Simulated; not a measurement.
```
Si
1.0
    3.85675     0.00000     0.00000
   -1.92838     3.34005     0.00000
    0.00000     0.00000    19.04117
Si
12
Cartesian
  0.00000   0.00000  -0.00256
  0.00000   0.00000   2.38271
  0.00000   4.45340   3.17767
  0.00000   4.45340   5.54194
  0.00000   2.22670   6.33737
  0.00000   2.22670   8.72096
  0.00000   4.45340   9.51992
  0.00000   4.45340  11.90140
  0.00000   2.22670  12.70035
  0.00000   2.22670  15.08395
  0.00000   4.45340  15.87938
  0.00000   4.45340  18.24365
```

Computed with PBE (plane waves to 420 eV, PAW). No spin–orbit coupling; PBE gaps are too small against experiment. Its k-point mesh 9×9×2, Fermi–Dirac width 0.01 eV.

### Question
Which polytype is this, and how does it compare with the cubic form?

### Answer
Si 6H (hchhhc), stacking ACBCBC, hexagonality 67 %, space group P-6m2 (a stacking that need not occur in nature); +6.1 meV/atom against 3C, layer spacing over a = 0.8228 (ideal 0.8165), PBE gap 0.53 eV.
